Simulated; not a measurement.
The reference is TiC in the rock salt structure (space group Fm-3m, No. 225; a = 4.3331 Å; relaxed with 0.1 eV smearing). Axes: x, y, z lie along the cube axes.

Calculations: PBE/PAW, no spin-orbit coupling.

Modification: tensor shear ε_xy = +1.43 % (engineering shear γ = 0.0286), atoms relaxed at fixed cell.

### Question
What happens to the stress and energy relative to the base?

### Answer
The stress (xx, yy, zz, yz, xz, xy; compression positive) amounts to (0.1, 0.1, 0.0, 0.0, 0.0, -4.8) GPa; the energy grows by 4.4 meV/atom.

The cells carry an imposed strain or load. Whether these cells are dynamically stable was not tested. All final runs are without spin polarisation.
